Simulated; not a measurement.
Thermal properties of AlCo in the CsCl type structure at 300 K from quasi-harmonic lattice dynamics (plane waves, PAW), for two functionals. The first row is the reference, at zero pressure. The cell was generated from a structure type, relaxed within its symmetry, and need not be the phase found at ambient conditions.

```json
[
 {"run": "PBEsol", "q mesh / k mesh": "3×3×3 / 12×12×12", "V (Å³/atom)": "11.37", "α_L (10⁻⁶/K)": "9.5", "bulk modulus B_T (GPa)": "185", "γ": "1.67", "C_P (J/mol/K)": "44.2"},
 {"run": "LDA", "q mesh / k mesh": "3×3×3 / 12×12×12", "V (Å³/atom)": "11.02", "α_L (10⁻⁶/K)": "[?]", "bulk modulus B_T (GPa)": "[?]", "γ": "1.68", "C_P (J/mol/K)": "43.9"}
]
```

Task: What belongs in the gaps?

Result: 
- LDA, α_L (10⁻⁶/K): 9.2
- LDA, bulk modulus B_T (GPa): 199

Whether this phase is the stable one at each condition was not tested.

The PAW data sets were generated under PBE and serve the other functionals too.

The program is an electronic-structure code.
